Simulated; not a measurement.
Start from an 8-atom supercell of BeO in the wurtzite structure (space group P6_3mc, No. 186) at its relaxed geometry.

```yaml
crystal:
  lattice:
    - [4.03573, -2.33003, 0.00000]
    - [1.34524, 2.33003, 0.00000]
    - [0.00000, 0.00000, 4.36988]
  atoms:
    - { symbol: Be, position: [0.16667, 0.50000, 0.00145] }
    - { symbol: Be, position: [0.66667, 0.00000, 0.00145] }
    - { symbol: Be, position: [0.83333, 0.50000, 0.50145] }
    - { symbol: Be, position: [0.33333, 0.00000, 0.50145] }
    - { symbol: O, position: [0.16667, 0.50000, 0.62375] }
    - { symbol: O, position: [0.66667, 0.00000, 0.62375] }
    - { symbol: O, position: [0.83333, 0.50000, 0.12375] }
    - { symbol: O, position: [0.33333, 0.00000, 0.12375] }
```

The values are results of DFT with r2SCAN, PAW potentials and a 500 eV plane-wave cutoff, no spin-orbit coupling, not measurements.

Base values:

| Item | Result |
|---|---|
| Pressure | 0.0 GPa |
| Mean distance from the defect site to its nearest host atoms | 1.65 Å |

It is then changed as follows: one O atom is replaced by S, atoms relaxed at fixed cell, starting from a slightly rattled geometry.

Task: Estimate the effect on the pressure, mean distance from the defect site to its nearest host atoms and largest displacement of a host atom from its site in the perfect cell.

Result: The pressure goes from zero to 58.1 GPa; the mean distance from the defect site to its nearest host atoms goes up by 0.229 Å to 1.87 Å; the largest displacement of a host atom from its site in the perfect cell is 0.34 Å.

The magnetic state is the one reached from the starting moments; the real material's order can differ, and small cells can't hold many antiferromagnetic ones. The cell is small, so the values are those of an ordered compound at a high defect concentration; dilute-limit values will differ. Starting moments died away, wholly or in part, for S on a O site; another magnetic solution may exist. The defect cell is spin-polarised and ends with 0.0 μB.
